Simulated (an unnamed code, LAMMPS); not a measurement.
## How the lattice parameter a of Mo (model structure, started from the diamond type, Fd-3m, No. 227, 2 atoms in the cell) moves with the method

No measured value is used here.

```csv
level (code),value (Å)
SNAP Mo_Zuo_JPCA2020.snap (LAMMPS),5.573
LDA (unnamed code),5.568
PBEsol (unnamed code),5.610
r²SCAN (unnamed code),5.649
```

LDA, PBEsol, r²SCAN: the run has no spin polarisation, so it can have missed a magnetic state. Cutoffs differ between the levels. The unnamed code's density-functional and Hartree–Fock values are scalar-relativistic unless marked +SOC, with PAW data made under PBE.

Machine-learned potentials (SNAP Mo_Zuo_JPCA2020.snap) are trained on DFT data: a solid inside that data is no test of them.

A model structure was made by putting elements into a prototype or built by hand; it is no filed structure, need not be a known phase, and can be a saddle point held by its symmetry.

The unnamed code is an electronic-structure program.
